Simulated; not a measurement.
**H on the (100) surface of germanium (p(2x2) alternately buckled dimers; a constructed slab, bottom: dihydride, held), one in a cell of 66 Å², started at the site 'hollow Ge-Ge-Ge-Ge over Ge at depth 3.2 Å'**

Level of theory: PBE (plane waves to 420 eV, PAW).

Set-up: 41 atoms, 11.3 Å thick at the start with caps and adatoms under the adsorbate (thin: gaps and levels are the slab's own); mesh 3x3x1; 0.01 eV smearing; dipole correction on; 24 atoms held, the rest relaxed; no symmetry held; spin-polarised, no spin-orbit, no U, no dispersion correction. The slab shows no gap over 0.04 eV on its mesh. The starting moment vanished. At the end it is bonded to Ge. In PBE it is, or lies within 0.03 eV of, the lowest of the starts that converged.

The adsorption energy against ½ H2(g) comes out as -178 meV and the work function of the top face comes out as 4.44 eV. The change of the work function is -0.10 eV and the change of the step from the bottom to the top vacuum level, against the clean slab comes out as 0.032 eV. The energy released by relaxation comes out as 1.92 eV. The height of the binding atom over the mean of the host atoms within 0.3 Å of the top one is 1.080 Å, the nearest host atoms of the binding atom comes out as Ge at 1.56 Å, Ge at 3.35 Å, Ge at 3.36 Å and the largest move of a host atom is 0.56 Å. The caution comes out as the clean host was not checked against rearrangement in a larger or rattled cell and the note is in the relaxation the adsorbate left its starting site by 2.5 Å. The cost is about 5 core-hours (a rough figure).

A negative adsorption energy means that the adsorbate is more stable on the surface than in its reference.
